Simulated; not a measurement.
Base system: Sn in the diamond structure (space group Fd-3m, No. 227; a = 6.656 Å; relaxed with 0.1 eV smearing). Axes: x, y, z lie along the cube axes.

Structures relaxed with PBE (plane waves to 420 eV, PAW, no spin-orbit coupling).

Base:

Simulated powder pattern, Cu Kα1, λ = 1.54056 Å (kinematic, ideal powder, no thermal factors, no anomalous dispersion; the 10 strongest lines at most, above 2 %, up to 2θ = 90°):

```csv
2θ (°),I/Imax (%),hkl
23.13,100,(111)
38.21,81,(220)
45.14,50,(311)
55.15,14,(400)
60.59,20,(331)
69.07,27,(422)
73.93,15,(333)
81.78,8.5,(440)
86.41,15,(531)
```

One thing is altered: tensor shear ε_xy = +0.57 % (engineering shear γ = 0.0114); the atoms relax in the strained cell.

After the change:

Simulated powder pattern, Cu Kα1, λ = 1.54056 Å (kinematic, ideal powder, no thermal factors, no anomalous dispersion; the 10 strongest lines at most, above 2 %, up to 2θ = 90°):

| 2θ (°) | I/Imax (%) | hkl |
|---|---|---|
| 23.04 | 93 | (111) |
| 23.22 | 93 | (1 -1 1) |
| 37.99 | 25 | (220) |
| 38.21 | 100 | (202) |
| 38.44 | 25 | (2 -2 0) |
| 44.99 | 32 | (311) |
| 45.29 | 30 | (3 -1 1) |
| 55.15 | 25 | (400) |
| 68.78 | 17 | (422) |
| 69.38 | 17 | (4 -2 2) |

The indices refer to the base's conventional cell; one index is shown for lines that coincide. The space group is now Imma (No. 74).

Stability against distortions was not tested.

The program is an electronic-structure code.
